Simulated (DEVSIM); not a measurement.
**Schottky contact on n-type CdTe**

Device: Schottky contact on n-type CdTe, at 300 K.

```
layer (left to right)  material  thickness (μm)  Nd (cm⁻³)  τn (s)  τp (s)
---------------------  --------  --------------  ---------  ------  ------
1                          CdTe            11.0     7.6e16  3.5e-8  3.5e-8
```

Left contact: Schottky, work function 5.01 eV, emission velocity 4.4e6 cm/s. Right contact: ohmic. Voltage is applied to the left contact. Recombination: SRH at mid-gap. Mobility is constant in doping.

This is a model device: material constants are rounded textbook-type values typed into the input, and sizes, dopings and lifetimes were drawn at random. Values at 300 K.

```tsv
parameter	CdTe
gap (eV)	1.5
affinity (eV)	4.28
permittivity	10.2
Nc (cm⁻³)	8e17
Nv (cm⁻³)	1.8e19
μn (cm²/Vs)	1000
μp (cm²/Vs)	80
```

Simulated with DEVSIM: 1D drift-diffusion, Boltzmann statistics, complete ionisation; no tunnelling, impact ionisation, image-force lowering or self-heating. Metal contacts follow the ideal Schottky-Mott rule: no Fermi-level pinning, no interface dipoles.

* **Potential step across the device at zero bias**: 0.669 V
* **Largest field in the device at zero bias**: 130000 V/cm
* **Dark forward voltage at 1 A/cm²**: 0.389 V
* **Dark forward voltage at 100 A/cm²**: 0.520 V

Dark reverse current:

```
V (V)  J (A/cm²)
-----  ---------
-0.10    -2.9e-7
-0.25    -3.0e-7
-0.50    -3.0e-7
-0.75    -3.0e-7
-1.00    -3.0e-7
-1.50    -3.0e-7
-2.00    -3.0e-7
-2.50    -3.0e-7
-3.25    -3.0e-7
-4.00    -3.0e-7
-5.00    -3.0e-7
```

Small-signal capacitance in reverse bias (quasi-static):

```
V (V)  C (nF/cm²)
-----  ----------
-0.1         86.0
-0.25        78.4
-0.5         69.3
-0.75        62.8
-1           57.8
-1.5         50.6
-2           45.6
-2.5         41.8
-3.25        37.6
-4           34.4
-5           31.2
```
